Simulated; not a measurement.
The starting structures come from a database of crystals and need not be the phases stable at ambient conditions.

The decay constant κ of evanescent states in the gap governs leakage through a thin film.

Input:

```
CELL_PARAMETERS angstrom
      4.51962     0.00000     0.00000
     -2.25981     3.91411     0.00000
      2.25981     1.30470     3.69026
ATOMIC_POSITIONS crystal
  Ca 0.00000 0.00000 0.00000
  Te 0.00000 0.50000 0.50000
```

The cell is taken as given.

Transport runs along the normal of the first two printed cell vectors, the (111) plane of the conventional cell.

The gap is the functional's own. No spin-orbit coupling. Mid-gap values are those at the computed energy nearest the middle.

**Question.** Compute, with r2SCAN, the band gap and the smallest decay constant κ at mid-gap.

**Answer.** Gap 1.97 eV on a 10×10×10 mesh; κ = 0.177 1/Å, at the zone centre.
